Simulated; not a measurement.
Take TiC in the rock salt structure (space group Fm-3m, No. 225; relaxed with 0.1 eV smearing) as the base.

```
CELL_PARAMETERS angstrom
      0.00000     2.14668     2.14668
      2.14668     0.00000     2.14668
      2.14668     2.14668     0.00000
ATOMIC_POSITIONS crystal
  Ti 0.00000 0.00000 0.00000
  C  0.50000 0.50000 0.50000
```

Cartesian axes are those of the cell as printed.

The values are results of PBEsol (PAW; 420 eV plane waves; no spin-orbit coupling), not measurements.

Base values:

```
Quantity                        Result
-----------------------------  -------
Pressure                       0.0 GPa
Shortest interatomic distance  2.147 Å
```

Perturbation: uniaxial strain ε_zz = −4.51 %, all other strain components held at zero, atoms relaxed at fixed cell.

What does the calculation give for the pressure after the change?

The pressure (mean of the normal stresses, compression positive) goes from zero to 14.7 GPa.

How does this affect the energy relative to the base?

The energy increases by 41 meV/atom.

Whether these cells are dynamically stable was not tested. The base started in Pnma and relaxed to Fm-3m at this level. The final runs are not spin-polarised.
